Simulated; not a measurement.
A bare Al wire along [111], 19 atoms a period, stretched and compressed along its axis from its relaxed period of 6.602 Å, atoms relaxed at each length.

Computed with PBE (plane waves to 420 eV, PAW). Mesh 1×1×10. No spin polarisation. Isolated but for its images some 11 Å away. An idealised model, cut from the bulk lattice. Symmetry and one short period hold its shape; lower forms weren't sought. Buckling under compression is shut out by symmetry and the short period. Energies are free energies at a Fermi–Dirac width of 0.05 eV, from the unstrained cell. Ten k-points along the axis are few for a wire's bands at this width, and denser meshes weren't tried, so the weaker force at -3.0 % than at -1.5 % may come from the mesh.

```csv
strain (%),energy (meV a period),axial force (nN)
-3.0,(withheld),-1.04
-1.5,+34,-1.16
0.0,0,+0.03
+1.5,+37,+1.11
+3.0,(withheld),(withheld)
+6.0,+424,+2.78
```

Q: What belongs in the gaps?

A: 
- -3.0, energy (meV a period): +114
- +3.0, energy (meV a period): +128
- +3.0, axial force (nN): +1.77
